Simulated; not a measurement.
Defect: interstitial H in monoclinic ZrO2 strained by -1.5 % along x and y, z held, charge state +1. These are PBE, PAW (plane waves to 420 eV) values and carry that method's errors.

Settings: 96 host sites, the strained lattice (strain from the relaxed PBE one, atoms relaxed), the Γ point alone, smearing 0.01 eV, spin-restricted, no image-charge correction. Static, classical nuclei. The charge state is imposed; whether it is stable for some Fermi level was not computed. Sites that were not tried may lie lower. The start lies 0.032 eV above the lowest site run (PBE).

Barriers: single points on a 2×2×2 k-point mesh shifted by half a step at the bands' geometries.

The step: one H atom jumps by itself (a rearrangement that moves the defect's centre by under 1 Å); the atom moves 0.98 Å along (0.06, -0.13, 0.12) of the unit cell; the moving atom starts with neighbours O at 0.98, O at 2.10, O at 2.16 Å and ends with O at 0.99, O at 1.87 Å.

Task: What migration barrier of this step does PBE, PAW give?

Result: 0.22 eV forward and 0.25 eV backward. At the saddle the moving atom has neighbours O at 1.22, O at 1.24; Zr at 2.13 Å. The saddle point's order was not checked.
